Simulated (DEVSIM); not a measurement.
Device: TiN/ZrO2/n-GaAs capacitor, at 300 K.

```tsv
layer (left to right)	material	thickness (nm)	Nd (cm⁻³)
1	ZrO2	14.0	-
2	GaAs	15000	1.9e15
```

Metal gate on the left, work function 4.7 eV. Fixed charge at the semiconductor interface 0 cm⁻² (in units of +e); interface traps 3.9e10 cm⁻² eV⁻¹, uniform in energy, neutral level at 0.5 of the gap above the valence band.

This is a model device: material constants are rounded textbook-type values typed into the input, and sizes, dopings and lifetimes were drawn at random. Values at 300 K.

```csv
parameter,ZrO2,GaAs
gap (eV),5.7,1.424
affinity (eV),2.6,4.07
permittivity,25,12.9
Nc (cm⁻³),-,4.7e17
Nv (cm⁻³),-,9e18
```

DEVSIM, 1D Poisson equation in equilibrium, Boltzmann statistics, complete ionisation; no quantum confinement or tunnelling. Metal contacts follow the ideal Schottky-Mott rule: no Fermi-level pinning, no interface dipoles.

Task: Tabulate band edges, carrier densities and field at -0.2 V on the gate.

Result: Energies count from the Fermi level of the right contact; mesh points crowd at the junctions.

```
x (μm)    Ec (eV)  Ev (eV)  n (cm⁻³)  p (cm⁻³)  field (V/cm)
--------  -------  -------  --------  --------  ------------
0.000       2.300   -3.400     < 1e2     < 1e2         -9900
0.001681    2.298   -3.402     < 1e2     < 1e2         -9900
0.005380    2.295   -3.405     < 1e2     < 1e2         -9900
0.01062     2.289   -3.410     < 1e2     < 1e2         -9900
0.01376     2.286   -3.414     < 1e2     < 1e2         -9900
0.01528     0.814   -0.610     10000     5.0e8        -19000
0.01916     0.807   -0.617     13000     3.8e8        -18000
0.03498     0.778   -0.646     40000     1.3e8        -18000
0.07004     0.716   -0.708    440000     1.2e7        -17000
0.1657      0.565   -0.859     1.5e8     33000        -15000
0.4078      0.291   -1.133    6.1e12     < 1e2         -8100
1.397       0.142   -1.282    1.9e15     < 1e2           ≈ 0
3.589       0.142   -1.282    1.9e15     < 1e2           ≈ 0
8.894       0.142   -1.282    1.9e15     < 1e2           ≈ 0
13.33       0.142   -1.282    1.9e15     < 1e2           ≈ 0
14.36       0.142   -1.282    1.9e15     < 1e2           ≈ 0
14.76       0.142   -1.282    1.9e15     < 1e2           ≈ 0
14.92       0.142   -1.282    1.9e15     < 1e2           ≈ 0
14.99       0.142   -1.282    1.9e15     < 1e2           ≈ 0
15.00       0.142   -1.282    1.9e15     < 1e2           ≈ 0
15.01       0.142   -1.282    1.9e15     < 1e2           ≈ 0
15.01       0.142   -1.282    1.9e15     < 1e2           ≈ 0
```
